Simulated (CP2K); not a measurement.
Worked example: relaxation of cell and atoms of Sn (I4_1/amd, 2 atoms in the cell) in CP2K.

Method of the run: PBE, GPW, DZVP-MOLOPT-SR-GTH basis, GTH-PBE potentials (GTH_POTENTIALS) (CP2K 2026.2).

```yaml
crystal:
  lattice:
    - [4.46965, 0.00000, 0.00000]
    - [-3.31759, 2.99523, 0.00000]
    - [-0.57603, -1.49762, 4.17171]
  atoms:
    - { symbol: Sn, position: [0.75000, 0.25000, 0.50000] }
    - { symbol: Sn, position: [0.00000, 0.00000, 0.00000] }
```

Reference input (self-consistent single point, DFT PBE, GPW, DZVP-MOLOPT-SR-GTH basis, GTH-PBE potentials (GTH_POTENTIALS)): CUTOFF = 400 Ry; REL_CUTOFF = 60 Ry; SMEAR/METHOD = FERMI_DIRAC; ELECTRONIC_TEMPERATURE = 1578.21 K; KPOINTS/SCHEME = MONKHORST-PACK 9 9 9; XC_FUNCTIONAL = PBE; Sn/BASIS_SET = DZVP-MOLOPT-SR-GTH-q4; Sn/POTENTIAL = GTH-PBE-q4; METHOD = GPW; EPS_DEFAULT = 1e-10; NGRIDS = 4; SCF_GUESS = ATOMIC. This run's input differs from it in these lines:

```diff
@@ -2,3 +2,3 @@
   PROJECT scf
-  RUN_TYPE ENERGY_FORCE
+  RUN_TYPE CELL_OPT
   PRINT_LEVEL LOW
@@ -14,2 +14,3 @@
       EPS_DEFAULT 1E-10
+      EXTRAPOLATION USE_GUESS
     &END QS
@@ -22,3 +23,3 @@
       SCF_GUESS ATOMIC
-      EPS_SCF 1E-6
+      EPS_SCF 1E-7
       MAX_SCF 100
@@ -82,2 +83,20 @@
 &END FORCE_EVAL
+&MOTION
+  &CELL_OPT
+    OPTIMIZER BFGS
+    MAX_ITER 60
+    MAX_FORCE 4E-4
+    RMS_FORCE 3E-4
+    EXTERNAL_PRESSURE [GPa] 0
+    PRESSURE_TOLERANCE [bar] 200
+  &END CELL_OPT
+  &PRINT
+    &CELL ON
+    &END CELL
+    &RESTART OFF
+    &END RESTART
+    &RESTART_HISTORY OFF
+    &END RESTART_HISTORY
+  &END PRINT
+&END MOTION
```

Output, abridged:

```
 SCF WAVEFUNCTION OPTIMIZATION

  Step     Update method      Time    Convergence         Total energy    Change
     1 NoMix/Diag. 0.30E+00      -     0.28008388        -7.0782215079 -7.08E+00
     2 Broy./Diag. 0.30E+00      -     0.00116433        -7.0519766589  2.62E-02
     3 Broy./Diag. 0.30E+00      -     0.00297232        -6.9837028824  6.83E-02
     4 Broy./Diag. 0.30E+00      -     0.00010304        -6.9810713683  2.63E-03
     5 Broy./Diag. 0.30E+00      -     0.00015014        -6.9797021033  1.37E-03
     6 Broy./Diag. 0.30E+00      -     0.00000480        -6.9796390355  6.31E-05
     7 Broy./Diag. 0.30E+00      -     0.00000599        -6.9796615398 -2.25E-05
     8 Broy./Diag. 0.30E+00      -     0.00000066        -6.9796659577 -4.42E-06
     9 Broy./Diag. 0.30E+00      -     0.00000086        -6.9796719933 -6.04E-06
    10 Broy./Diag. 0.30E+00      -     0.00000006        -6.9796725064 -5.13E-07
  *** SCF run converged in    10 steps ***

  Overlap energy of the core charge distribution:               0.00000000016889
  Self energy of the core charge distribution:                -14.92071625911422
  Core Hamiltonian energy:                                      3.18332693505053
  Hartree energy:                                               6.82807710366372
  Exchange-correlation energy:                                 -2.06818731015575
  Electronic entropic energy:                                  -0.00217297600116
  Fermi energy:                                                 0.17797331681372

  Total energy:                                                -6.97967250640094
  Total energy (extrapolated to T->0):                         -6.97858601840036

   [... lines left out ...]
  Fermi energy:                                                 0.17741524987526
  Total energy:                                                -6.97971513127612
 OPT| Pressure deviation [bar]                                  20481.8418938439
 OPT| Pressure tolerance [bar]                                    200.0000000000
 OPT| Pressure is converged                                                   NO
  Fermi energy:                                                 0.16399226452972
  Total energy:                                                -6.98024094545843
 OPT| Pressure deviation [bar]                                    160.5909690219
 OPT| Pressure tolerance [bar]                                    200.0000000000
 OPT| Pressure is converged                                                  YES
   [... lines left out ...]
  Electronic entropic energy:                                  -0.00231804593482
  Fermi energy:                                                 0.16399226452972

  Total energy:                                                -6.98024094545843
  Total energy (extrapolated to T->0):                         -6.97908192249102

 ENERGY| Total FORCE_EVAL ( QS ) energy [hartree]             -6.980240945458426
```

The run met its thresholds for forces and mean pressure, but single stress components of up to 0.14 GPa remain. The crystal is white tin (β-Sn), whose tetragonal symmetry makes a, b and c of this primitive cell equal. Symmetry wasn't imposed, so their small differences below are a residue of the incomplete relaxation, not a real distortion. 

Summary of the result:
| Property | Result |
|---|---|
| Free energy E − TS | -189.9420 eV |
| Fermi level (on the code's own zero) | 4.46 eV |
| Pressure | 0.02 GPa |
| Largest force (vector length) | 0.007 eV/Å |
| Final cell | a = 4.5229 Å, b = 4.5237 Å, c = 4.5464 Å, α = 97.30°, β = 97.39°, γ = 137.91° |
| Final volume per atom | 29.13 Å³ |
| Relaxation steps | 17 |

The starting cell comes from a database of computed structures (which also holds hypothetical and non-ambient phases and stackings), without a prior relaxation at this level. Its lattice was rescaled by a random factor within 2.5 % of one. Values carry the incompleteness of an atom-centred basis.

Cost on one core of a shared machine: roughly 9 min.
